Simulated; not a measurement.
```yaml
crystal:
  lattice:
    - [0.00000, -5.47378, -5.02895]
    - [0.00000, 5.47389, -5.02907]
    - [6.32006, -0.00005, 5.02901]
  atoms:
    - { symbol: Al, position: [0.66614, 0.32741, 0.49444] }
    - { symbol: Al, position: [0.29078, 0.45445, 0.24542] }
    - { symbol: Al, position: [0.79535, 0.95903, 0.25458] }
    - { symbol: Al, position: [0.41060, 0.08450, 0.00042] }
    - { symbol: Ti, position: [0.54510, 0.71612, 0.75000] }
    - { symbol: Al, position: [0.04010, 0.20527, 0.75000] }
    - { symbol: Al, position: [0.16018, 0.83407, 0.49958] }
    - { symbol: Al, position: [0.92170, 0.58297, 0.00556] }
    - { symbol: Al, position: [0.21101, 0.04150, 0.25134] }
    - { symbol: Al, position: [0.83881, 0.17361, 0.00529] }
    - { symbol: Al, position: [0.33369, 0.67117, 0.00287] }
    - { symbol: Al, position: [0.96283, 0.79466, 0.75000] }
    - { symbol: Al, position: [0.08082, 0.41830, 0.49713] }
    - { symbol: Al, position: [0.58353, 0.91832, 0.49471] }
    - { symbol: Al, position: [0.70967, 0.54016, 0.24866] }
    - { symbol: Mg, position: [0.46215, 0.29084, 0.75000] }
    - { symbol: N, position: [0.47798, 0.13244, 0.48273] }
    - { symbol: N, position: [0.10443, 0.26718, 0.25232] }
    - { symbol: N, position: [0.60211, 0.76486, 0.24768] }
    - { symbol: N, position: [0.22264, 0.89144, 0.00082] }
    - { symbol: N, position: [0.34735, 0.53927, 0.75000] }
    - { symbol: N, position: [0.84400, 0.01371, 0.75000] }
    - { symbol: N, position: [0.97182, 0.64062, 0.49918] }
    - { symbol: N, position: [0.74526, 0.39972, 0.01727] }
    - { symbol: N, position: [0.51742, 0.35195, 0.24958] }
    - { symbol: N, position: [0.14472, 0.47445, 0.99832] }
    - { symbol: N, position: [0.64472, 0.98317, 0.00761] }
    - { symbol: N, position: [0.25353, 0.08773, 0.75000] }
    - { symbol: N, position: [0.38711, 0.72556, 0.49239] }
    - { symbol: N, position: [0.89639, 0.22613, 0.50168] }
    - { symbol: N, position: [0.01784, 0.85237, 0.25042] }
    - { symbol: N, position: [0.77020, 0.59702, 0.75000] }
```

Levels used, each named beside its values: PBE (plane waves to 420 eV, PAW); HSE06 (plane waves to 420 eV, PAW). Geometries and values that name no level are of the first. Spin–orbit coupling is left out; the runs are not spin-polarised; PBE gaps are too small against experiment. Its k-point mesh 4×4×4, Fermi–Dirac width 0.01 eV. HSE06 ran on meshes of its own (3×3×3); its edges and gaps are taken over the mesh and over extra points off it, mostly where PBE has its edges.

**Question.** Give the composition and order of this alloy cell, and its volume, bond lengths and gap.

**Answer.** A 32-atom cell of (Al,Mg,Ti)N started in the wurtzite structure, site fractions Al 0.875, Mg 0.062, Ti 0.062, short-range order -0.06 in the first shell of the mixed sites (0 is random, a negative value favours unlike neighbours), space group Cm at the end.
- volume per atom = 10.87 Å³
- Al–N bonds = 1.909 Å on average, from 1.853 to 1.963 (56)
- N–Ti bonds = 1.935 Å on average, from 1.887 to 1.958 (4)
- Mg–N bonds = 2.062 Å on average, from 2.039 to 2.099 (4)
- PBE gap over the mesh and listed points off it = 3.26 eV
- HSE06 gap (3×3×3 mesh) = 4.72 eV
